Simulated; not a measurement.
## Ga(P,As): Ga$_{8}$As$_{5}$P$_{3}$

A 32-atom cell of Ga(P,As) started in the zinc blende structure, site fractions P 0.375, As 0.625, short-range order -0.07 in the first shell of the mixed sites (0 is random, a negative value favours unlike neighbours), space group P1 at the end.

The mixing enthalpy is taken against the end members in the zinc blende type, relaxed in the same cell and mesh.

These are PBE (plane waves to 420 eV, PAW) values and carry that method's errors. Scalar-relativistic, without spin–orbit coupling; PBE gaps are too small against experiment. Its k-point mesh 3×3×3, Fermi–Dirac width 0.01 eV.

```
Item                                                                                                   Result
----------------------------------------------------------  -------------------------------------------------
volume per atom                                                                                      22.59 Å³
As–Ga bonds                                                      2.476 Å on average, from 2.461 to 2.490 (40)
Ga–P bonds                                                       2.404 Å on average, from 2.386 to 2.415 (24)
mixing enthalpy per site of the mixed sublattice                                                       12 meV
departure of the mean lattice parameter from Vegard's line  under 0.15 %, inside the noise of the relaxations
PBE gap over the mesh and listed points off it                                                        0.65 eV
```

```
CELL_PARAMETERS angstrom
     -5.65405     5.65421     5.65441
      5.65347    -5.65363     5.65325
      5.65444     5.65402    -5.65382
ATOMIC_POSITIONS crystal
  Ga 0.00023 0.24212 0.74373
  Ga 0.99174 0.49340 0.49958
  Ga 0.99968 0.74939 0.24268
  Ga 0.24115 0.99856 0.74814
  Ga 0.00814 0.00234 0.00037
  Ga 0.24363 0.24994 0.49256
  Ga 0.25623 0.49879 0.25618
  Ga 0.49970 0.75065 0.74458
  Ga 0.24456 0.75007 0.00028
  Ga 0.49968 0.99299 0.50030
  Ga 0.50043 0.25791 0.25984
  Ga 0.75628 0.50603 0.74940
  Ga 0.50029 0.50210 0.99968
  Ga 0.75176 0.74994 0.50738
  Ga 0.75542 0.00580 0.25545
  Ga 0.75091 0.25013 0.99968
  As 0.24772 0.49800 0.99994
  As 0.24618 0.74793 0.74788
  As 0.24826 0.00009 0.49810
  As 0.49790 0.24984 0.00211
  P  0.25005 0.25006 0.25010
  As 0.49991 0.49971 0.74608
  P  0.50211 0.74780 0.50001
  As 0.75389 0.99989 0.00002
  As 0.49997 0.00195 0.25188
  As 0.75188 0.25003 0.74793
  P  0.75004 0.50196 0.50209
  P  0.00010 0.75227 0.99788
  As 0.75208 0.75194 0.25397
  P  0.99796 0.99803 0.74997
  P  0.99995 0.25002 0.50001
  As 0.00218 0.50033 0.25219
```
